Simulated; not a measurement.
The reference is KCl in the rock salt structure (space group Fm-3m, No. 225; a = 6.3812 Å). Axes: x, y, z lie along the cube axes.

(Cell as relaxed with PBE.)

Levels (PAW): PBE (420 eV, spin-orbit coupling left out); PBEsol (420 eV, spin-orbit coupling left out).

Each level relaxes its own structure.

```tsv
base	PBE	PBEsol
volume per atom	32.48 Å³	30.43 Å³
lattice parameter a	638.1 pm	624.4 pm
band gap	5.05 eV	5.10 eV
```

It is then changed as follows: a free-standing slab of 4 layers (8 atoms, 2 a layer) is cut normal to the z axis, with 15 Å of vacuum and the in-plane cell held at bulk.

```json
[
 {"quantity": "band gap", "PBE": "4.92 eV", "PBEsol": "5.02 eV"},
 {"quantity": "gap character", "PBE": "direct at Γ", "PBEsol": "direct at Γ"},
 {"quantity": "valence-band top at Γ (three highest levels, from the VBM)", "PBE": "0.00, 0.00, -0.01 eV", "PBEsol": "0.00, 0.00, -0.02 eV"},
 {"quantity": "shift of the gap caused by the change", "PBE": "-0.13 eV", "PBEsol": "-0.08 eV"},
 {"quantity": "excess energy per area of both faces (slab less bulk energy over the cell's area: twice a surface energy)", "PBE": "0.24 J/m²", "PBEsol": "0.26 J/m²"}
]
```

PBE's band gap lies 0.108 eV below PBEsol's; PBE's shift of the gap caused by the change lies 0.05 eV below PBEsol's; PBE's excess energy per area of both faces lies 0.02 J/m² below PBEsol's; the two agree on the gap character. Neither level is exact; PBEsol is the comparison here, not a measurement.

The excess energy carries the mismatch between the slab's and the bulk's meshes. Whether these cells are dynamically stable was not tested. k-point labels follow each cell's own Brillouin zone.
